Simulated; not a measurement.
BAs (R3m), r2SCAN with spin-orbit coupling, rigid bands: Condition of this run: uniaxial stress along [111] of 3.2 GPa (compression positive) (the target of the relaxation). band gap 1.25 eV, N_c = 3.45e19 cm⁻³ and N_v = 4.98e18 cm⁻³ at 300 K, direction-averaged conductivity masses of 0.299 mₑ (electrons) and 0.299 mₑ (holes). Take k_BT = 0.02585 eV.

Question: What built-in voltage has an abrupt junction with N_A = 1e17 and N_D = 1e17 cm⁻³, all dopants ionised?

Answer: V_bi = E_g/e − (k_BT/e) ln(N_c N_v/(N_A N_D)) = 1.25 − 0.02585 × 9.75 = 1.00 V. It follows the computed gap one for one.

Question: A film of it is 2 nm thick. Estimate the confinement energies in an infinite well.

Answer: ħ²π²/(2m t²) = 0.376 eV·nm²/(m/mₑ × t²) gives 314 meV for electrons and 314 meV for holes, so the gap would widen to about 1.88 eV. Finite barriers and nonparabolic bands lower this, and with several valleys or bands the heaviest mass along the normal sets the lowest level, not this average.

Question: What thermal injection velocity √(2k_BT/πm) limits a ballistic channel?

Answer: 9.84e6 cm/s for electrons and 9.84e6 cm/s for holes, a ratio of √(m_h/m_e) = 1.00, for dilute carriers and the direction-averaged masses. Under this stress holes are much lighter along [111] than across it, so the velocity in a real channel depends on its direction.

Rigid, parabolic bands with the computed gap; masses take one relaxation time for all states. Geometry: cell and atoms relaxed with PBEsol.
